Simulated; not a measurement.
## (Si,Sn) alloys, hexagonal diamond (lonsdaleite) start, 16-atom cells

Cells and atoms relaxed. Order is of the mixed sites (0 random, negative unlike neighbours favoured); cells of high symmetry are ordered arrangements. Strongly sheared cells and those that changed their type are left out. The Si 0.500, Sn 0.500 cell, unlike the others, went into its relaxation already clearly distorted from the hexagonal shape, which can lower its enthalpy against the trend of the rest. Enthalpies are against end members in the hexagonal diamond (lonsdaleite) type. The hexagonal diamond (lonsdaleite) type need not be the stable form of every end member, so that mixing against the stable forms can cost more.

Level of theory: PBE (plane waves to 420 eV, PAW). Scalar-relativistic, without spin–orbit coupling.

```json
[
 {"site fractions": "Si 0.125, Sn 0.875", "space group": "Cm", "order in the first shell": "-0.14", "volume (Å³/atom)": "34.37", "mixing enthalpy (meV a site of the first mixed sublattice)": "58", "PBE gap (eV)": "0.00"},
 {"site fractions": "Si 0.500, Sn 0.500", "space group": "Cm", "order in the first shell": "0.00", "volume (Å³/atom)": "27.64", "mixing enthalpy (meV a site of the first mixed sublattice)": "?", "PBE gap (eV)": "0.00"},
 {"site fractions": "Si 0.750, Sn 0.250", "space group": "Cm", "order in the first shell": "0.00", "volume (Å³/atom)": "23.87", "mixing enthalpy (meV a site of the first mixed sublattice)": "149", "PBE gap (eV)": "0.00"},
 {"site fractions": "Si 0.875, Sn 0.125", "space group": "Cm", "order in the first shell": "-0.14", "volume (Å³/atom)": "22.09", "mixing enthalpy (meV a site of the first mixed sublattice)": "74", "PBE gap (eV)": "0.15"}
]
```

Question: Some entries are withheld; supply them.

Answer: 
- Si 0.500, Sn 0.500, mixing enthalpy (meV a site of the first mixed sublattice): 138
